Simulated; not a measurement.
**silicon: the defect Si vacancy + 4 H**

Method: PBE, PAW (plane waves to 420 eV). Cell and caveats: 64-site cell; 2×2×2 shifted k-points; start: the Si site; 4 H on the vacancy's neighbours; energies good to tenths of an eV; relaxed from one start, so a lower configuration may exist.

Neighbours after relaxation, in Å: of the emptied site: H 1.08, H 1.08, H 1.08, H 1.08; of the H atom: Si 1.48, H 1.77, H 1.77, H 1.77; of the H atom: Si 1.48, H 1.77, H 1.77, H 1.77.

Formation energies E_f are those of the neutral cell. Chemical conditions: host crystal and elements as references (Δμ(Si) = 0.00 eV, Δμ(H) = 0.00 eV; H taken from its element, since no compound that bounds it was computed at this level; only phases computed here count, gases as isolated molecules at 0 K). Reference phases: H: H2 molecule in a box, Si: silicon.

```tsv
charge	moment (μB)	point group	largest move off a lattice site (Å)	E_f, host crystal and elements as references (eV)
0	not spin-polarised	Td	0.20	1.14
```

Point groups are those of the whole cell at tolerances of 0.03 and 0.1 Å ("near" where only the looser one holds); none is given for unsettled states.
